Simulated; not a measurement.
MgO under load (space group Fm-3m), PBE, rigid bands. Condition of this run: hydrostatic pressure of 6 GPa (compression positive) (the target of the relaxation). Band gap 5.08 eV, N_c = 5.77e18 cm⁻³ and N_v = 2.90e20 cm⁻³ at 300 K, conductivity masses of 0.369 mₑ (electrons) and 2.27 mₑ (holes). Take k_BT = 0.02585 eV.

### Question
What thermal injection velocity √(2k_BT/πm) limits a ballistic channel?

### Answer
8.86e6 cm/s for electrons and 3.57e6 cm/s for holes, a ratio of √(m_h/m_e) = 2.48, for dilute carriers.

### Question
Find the intrinsic carrier density and the intrinsic Fermi level.

### Answer
n_i = √(N_c N_v) exp(−E_g/2k_BT) = 4.09e19 × exp(−98.25) = 8.7e-24 cm⁻³. The level lies (k_BT/2) ln(N_v/N_c) = 51 meV from mid-gap (positive towards the conduction band). Each 0.1 eV added to the gap lowers n_i by a factor of 6.9.

### Question
A film of it is 3 nm thick. Estimate the confinement energies in an infinite well.

### Answer
ħ²π²/(2m t²) = 0.376 eV·nm²/(m/mₑ × t²) gives 113 meV for electrons and 18.4 meV for holes, so the gap would widen to about 5.21 eV. Finite barriers and nonparabolic bands lower this, and with several valleys or bands the heaviest mass along the normal sets the lowest level, not this average.

Rigid bands with the computed gap; masses take one relaxation time for all states. Spin-orbit coupling is left out. Geometry: cell and atoms relaxed with PBEsol.
